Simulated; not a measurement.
Model: Si(100) surface of dimers buckled in the p(2x2) pattern, one row of 4 dimers, 5 layers, bottom layer H-capped and fixed; cell 7.7 x 15.3 Å; about 6 Å thick over its heavy atoms, 24 atoms held; the lower dihydride is canted and the layers over it are shifted sideways by a few tenths of an Å, alike in all states. Method: PBE-D3(BJ) (plane waves to 420 eV, PAW). Sampling: 2x1x1 k points. The slab states were run without spin polarisation. No Hubbard U. Results hold for this slab, coverage and mesh. All energies are electronic energies at 0 K, without vibrations. Relaxed states are local minima reached from one prepared geometry each.

One MoF6 a cell is brought to Si(100) with buckled dimers. Relaxed result near the molecule:

```
atom    x (Å)   y (Å)   z (Å)
------  -----  ------  ------
Si(28)  1.756   8.318   7.488
Si(30)  4.131   8.314   7.481
Mo(a0)  2.876   8.294  10.486
F(a1)   4.703   8.299   9.089
F(a2)   1.436   8.278  11.668
F(a3)   1.077   8.303   9.048
F(a4)   4.301   8.309  11.684
F(a5)   2.842  10.094  10.098
F(a6)   2.849   6.501  10.077
```

What is the energy change on arrival against the free MoF6 and the slab before, and how much of it is dispersion?

-2.27 eV (negative: bound); the D3 term gives -0.36 eV of it. Bonds to the surface: Si(28)-F(a3) 1.70 Å, Si(30)-F(a1) 1.71 Å. A bond of the molecule or of the site has already stretched, broken or formed on arrival.
